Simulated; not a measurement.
**Formation energies alloys and ordered compounds: r2SCAN from PBE**

Each is the energy of the compound less that of its elements in their usual solids (graphite, black P, α-B, solid Br, I and Hg) or diatomic gases, per atom. Values in eV/atom. Rows that turn metallic or change their spin order or moment between the two levels are left out.

Computed with an electronic-structure code (plane waves, PAW), its PAW set soft_1, cutoff 420 eV, 500 eV for r2SCAN. The structures are at rest with PBE; other levels are single points on them. Neutral cells; Fermi-Dirac smearing of at most 0.10 eV in the solids, energies taken to zero width. The lattices are those relaxed with PBE, so at other levels the solids can be strained, which adds to the spread. A dispersion term (D3(BJ), or D4 for r2SCAN) was computed beside these levels and is taken off wherever the name lacks it. Nuclei at rest; no vibrational terms. The runs are scalar-relativistic, without spin-orbit coupling. Spin states are those reached from the starting moments, not proven ground states.

```
system                                spin state with PBE    PBE  r2SCAN
---------------------------  ----------------------------  -----  ------
1. CuAu (P4/mmm)                      solids without spin  -0.05   -0.06
2. ZnCu (CsCl type)                   solids without spin  -0.09   -0.11
3. AlNi (CsCl type)          Ni: net moment 0.6 μB a cell  -0.65   -0.68
4. Al2Cu (I4/mcm)                     solids without spin  -0.16   -0.16
5. ScAl3 (Cu3Au type)                 solids without spin  -0.45   -0.49
6. Nb3Sn (A15 (Cr3Si type))           solids without spin  -0.19     ___
7. Ti3Al (P6₃/mmc)                    solids without spin  -0.28   -0.31
8. TiAl (P4/mmm)                      solids without spin  -0.41   -0.45
```

Problem. Use a least-squares line through the complete rows, the r2SCAN value on the PBE value, to estimate the missing value.

Solution. With x = the PBE value and y = the r2SCAN value, the seven complete rows give Σx = -2.09, Σy = -2.26, Σx² = 0.9077, Σxy = 0.9723. The slope is b = (nΣxy − ΣxΣy)/(nΣx² − (Σx)²) = 1.049 and the intercept a = (Σy − bΣx)/n = -0.010 eV/atom. The fitted rows themselves scatter about the line by 0.01 eV/atom (root mean square; median size 0.01), most for row 4 (0.02). For row 6, x = -0.19 gives y = -0.010 + (1.049) × (-0.19) = -0.21 eV/atom. The run itself gives -0.26 eV/atom, so the line misses by 0.05 eV/atom.

The program is a first-principles code.
